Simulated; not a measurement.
**Effect of O on a Sr site (antisite), symmetric start on SrTiO3**

Start from a 10-atom supercell of SrTiO₃ in the cubic perovskite structure (space group Pm-3m, No. 221; a = 3.8914 Å) at its relaxed geometry.

The change: one Sr atom is replaced by O, at fixed cell and with the symmetry kept (Fm-3m), which lets no atom move.

Method: PBEsol, PAW, cutoff 420 eV, no spin-orbit coupling, earlier PAW set. Γ-centred 6×6×6 mesh, Fermi–Dirac width 0.01 eV.

| quantity | base | changed | shift |
|---|---|---|---|
| pressure | 0.0 GPa | -3.5 GPa | -3.5 GPa |
| energy gained by relaxation | – | 0.00 eV | – |
| largest displacement of a host atom from its site in the perfect cell | – | 0.00 Å | – |

The magnetic state is the one reached from the starting moments; the real material's order can differ, and small cells can't hold many antiferromagnetic ones. In so small a cell the defect repeats every few ångströms: this is an ordered compound, not a dilute defect. A case with no gap was solved on a k-mesh chosen for an insulator, which is coarse for it. Symmetry makes the force on every atom zero, so the zero relaxation energy and displacement don't show that the site is stable: the defect may sit on a saddle, and an O atom moved off the site could relax strongly. No Hubbard U is applied, and correlation can decide whether such a compound is a metal. Spin-polarised in the final run: O on a Sr site (antisite); the other runs are not. Many cubic perovskites are stable only at high temperature; tilts and polar distortions were not tested. The defect cell is spin-polarised and ends with 4.0 μB.
